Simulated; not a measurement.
Input:

```
NbHO3
1.0
    3.92162     0.00000     0.00000
    0.00000     3.92162     0.00000
    0.00000     0.00000     3.92162
H Nb O
1 1 3
Cartesian
  0.00000   0.00000   0.00000
  1.96081   1.96081   1.96081
  0.00000   1.96081   1.96081
  1.96081   1.96081   0.00000
  1.96081   0.00000   1.96081
```

Spin-polarised, with starting moments of sign H+ Nb0 O− O− O−.

Level of theory: PBEsol (PAW; 420 eV plane waves; without spin-orbit coupling). k-mesh 12×12×12 (Γ-centred); smearing 0.05 eV (Fermi–Dirac).

**Question.** Predict the largest site moment and band gap.

**Answer.** 
```json
{
 "largest_site_moment": "0.59 μB",
 "band_gap": "zero"
}
```

The magnetic state is the one reached from the starting moments; the real material's order can differ, and small cells can't hold many antiferromagnetic ones. Stability against distortions was not tested. Another magnetic solution may exist. No Hubbard U is applied, and correlation can decide whether such a compound is a metal. The cell is hypothetical, made from NaNbO3 by this change: Na → H. Symmetry holds H at the Na site, 2.77 Å from its nearest oxygens and much too far for an O–H bond; the moment and the zero gap belong to this constrained structure. Many cubic perovskites are stable only at high temperature; tilts and polar distortions were not tested.
